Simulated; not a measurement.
A structure of GaSe on GaSe (facing atoms over hollows or bridges) off equilibrium:

```
CELL_PARAMETERS angstrom
      3.77091     0.00000     0.00000
     -1.88546     3.26571     0.00000
      0.00000     0.00000    30.70000
ATOMIC_POSITIONS crystal
  Se 0.66667 0.33333 0.29316
  Ga 0.33333 0.66667 0.33127
  Ga 0.33333 0.66667 0.41140
  Se 0.66667 0.33333 0.44951
  Se 0.00000 0.00000 0.55049
  Ga 0.66667 0.33333 0.58860
  Ga 0.66667 0.33333 0.66873
  Se 0.00000 0.00000 0.70684
```

Method: PBE+D3(BJ) (plane waves to 420 eV, PAW). Spin–orbit coupling is left out. Its k-point mesh 9×9×1, Fermi–Dirac width 0.01 eV. A dipole correction is on.

**Question.** What forces act on the atoms (eV/Å, in the order given)?

**Answer.** 
| atom | Fx | Fy | Fz |
|---|---|---|---|
| Se1 | 0.000 | 0.000 | -0.080 |
| Ga2 | 0.000 | 0.000 | 0.177 |
| Ga3 | 0.000 | 0.000 | -0.150 |
| Se4 | 0.000 | 0.000 | 0.033 |
| Se5 | 0.000 | 0.000 | -0.043 |
| Ga6 | 0.000 | 0.000 | 0.161 |
| Ga7 | 0.000 | 0.000 | -0.177 |
| Se8 | 0.000 | 0.000 | 0.080 |
